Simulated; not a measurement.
## LiBr: thickness series

Start from LiBr in the rock salt structure (space group Fm-3m, No. 225; a = 5.5111 Å). Axes: x, y, z lie along the cube axes.

Free-standing slabs (2 atom(s) a layer) normal to the z axis with 15 Å of vacuum; in-plane cell held at bulk.

Levels (PAW): PBE (420 eV, no SOC); PBEsol (420 eV, without spin-orbit coupling).

The base cell above is that of PBE; each level relaxes its own structures.

```json
[
 {"case": "1 layer", "shift of the gap caused by the change, PBE": "-0.41 eV", "shift of the gap caused by the change, PBEsol": "-0.39 eV"},
 {"case": "2 layers", "shift of the gap caused by the change, PBE": "-0.06 eV", "shift of the gap caused by the change, PBEsol": "-0.07 eV"},
 {"case": "3 layers", "shift of the gap caused by the change, PBE": "-0.09 eV", "shift of the gap caused by the change, PBEsol": "-0.08 eV"},
 {"case": "4 layers", "shift of the gap caused by the change, PBE": "-0.05 eV", "shift of the gap caused by the change, PBEsol": "[?]"},
 {"case": "5 layers", "shift of the gap caused by the change, PBE": "-0.05 eV", "shift of the gap caused by the change, PBEsol": "-0.06 eV"},
 {"case": "6 layers", "shift of the gap caused by the change, PBE": "-0.05 eV", "shift of the gap caused by the change, PBEsol": "[?]"},
 {"case": "7 layers", "shift of the gap caused by the change, PBE": "-0.05 eV", "shift of the gap caused by the change, PBEsol": "[?]"}
]
```

Some entries are withheld; estimate them.


- 4 layers, shift of the gap caused by the change, PBEsol: -0.06 eV
- 6 layers, shift of the gap caused by the change, PBEsol: -0.06 eV
- 7 layers, shift of the gap caused by the change, PBEsol: -0.06 eV

The two levels differ by at most about 0.02 eV. Near ties aside, they put the cases in the same order.

Whether these cells are dynamically stable was not tested.
